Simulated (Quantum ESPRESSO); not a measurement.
## Short convergence ladders for TlCl (Pm-3m, 2 atoms in the cell)

```
TlCl
1.0
    3.82848     0.00000     0.00000
    0.00000     3.82848     0.00000
    0.00000     0.00000     3.82848
Tl Cl
1 1
Direct
  0.00000   0.00000   0.00000
  0.50000   0.50000   0.50000
```

Base method: LDA (PZ), GBRV 1.5 ultrasoft (LDA) pseudopotentials (plane waves; Quantum ESPRESSO).

Base settings: ecutwfc = 40 Ry; ecutrho = 200 Ry; occupations = smearing; smearing = fd; degauss = 0.0036749 Ry; potentials = {Tl: tl_lda_v1.2.uspp.F.UPF, Cl: cl_lda_v1.4.uspp.F.UPF}; K_POINTS = automatic 7 7 7 0 0 0; conv_thr = 1e-11 Ry; mixing_beta = 0.4.

**Zone-centre phonons against the cutoff**

In this ladder: occupations = fixed; smearing = default; degauss = default; nbnd = 16; ph.x.tr2_ph = 1e-14; ph.x.fildyn = dyn.G; ph.x.epsil = true; dynmat.x.fildyn = dyn.G; dynmat.x.asr = crystal. Moved along: ecutrho.

The mesh stays at the base's, so the ladder's end is converged at best in this setting alone.

Only quantities that move along the ladder and can be compared are tabulated.

```tsv
ecutwfc	largest Born charge (mean of the diagonal) (e)	mean ε∞
20 Ry	1.165	5.569
24 Ry	1.778	5.588
28 Ry	2.043	5.596
40 Ry	2.026	5.599
60 Ry	2.050	5.598
```

Coarsest ecutwfc that holds the mean ε∞ within 0.02 of the last step, with all finer ones: 24 Ry; the step before is off by 0.029.

Coarsest ecutwfc that holds the largest Born charge (mean of the diagonal) within 0.05 e of the last step, with all finer ones: 28 Ry; the step before is off by 0.27 e.

**The dielectric constant against the mesh**

In this ladder: occupations = fixed; smearing = default; degauss = default; nbnd = 16; ph.x.tr2_ph = 1e-14; ph.x.trans = false; ph.x.epsil = true; ph.x.zeu = true.

Only quantities that move along the ladder and can be compared are tabulated.

```csv
K_POINTS,largest Born charge (mean of the diagonal) (e),mean ε∞
automatic 3 3 3 0 0 0,2.027,5.175
automatic 5 5 5 0 0 0,2.034,5.510
automatic 7 7 7 0 0 0,2.026,5.599
automatic 16 16 16 0 0 0,2.023,5.634
```

Coarsest K_POINTS that holds the mean ε∞ within 0.1 of the last step, with all finer ones: automatic 7 7 7 0 0 0; the step before is off by 0.12.

Coarsest K_POINTS that holds the largest Born charge (mean of the diagonal) within 0.005 e: not settled: the last two steps still differ by 0.003 e, over half the tolerance, so the ladder does not show it.

On the base run: the starting cell has typed, rounded lattice constants, without a prior relaxation at this level. Its lattice was rescaled by up to half a per cent. In the base run, with a pressure of about -4 GPa the cell is away from its equilibrium volume at this level.
